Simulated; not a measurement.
**One system, several functionals: Al (fcc), {110} plane, cut in the gap of 1.43 Å, slip along 1/2<110>**

Plane waves (420 eV; r2SCAN 500 eV), PAW. Every level runs on PBE's geometry and lattice, references too; where a level's own lattice differs, its energies carry a bias. One fault in a tilted cell, atoms relaxed along the normal alone, height held. The relaxation kept the symmetry of its start, so a lower minimum of less symmetry isn't excluded. Γ-centred 10×14×3 mesh, Fermi-Dirac smearing of 0.1 eV. Spin-orbit coupling is left out.

```json
[
 {"level": "LDA", "highest fault energy of the shifts 1/6, 1/3, 1/2 and 2/3 (J/m²)": "0.38", "pressure of the bulk reference at PBE's lattice (GPa)": "-3.2", "cost of a single point against PBEsol's (rough)": "1"},
 {"level": "PBEsol", "highest fault energy of the shifts 1/6, 1/3, 1/2 and 2/3 (J/m²)": "0.45", "pressure of the bulk reference at PBE's lattice (GPa)": "-1.5", "cost of a single point against PBEsol's (rough)": "1"},
 {"level": "PBE", "highest fault energy of the shifts 1/6, 1/3, 1/2 and 2/3 (J/m²)": "0.45", "pressure of the bulk reference at PBE's lattice (GPa)": "0.0", "cost of a single point against PBEsol's (rough)": "like PBEsol"},
 {"level": "r2SCAN", "highest fault energy of the shifts 1/6, 1/3, 1/2 and 2/3 (J/m²)": "0.54", "pressure of the bulk reference at PBE's lattice (GPa)": "-3.0", "cost of a single point against PBEsol's (rough)": "2"}
]
```
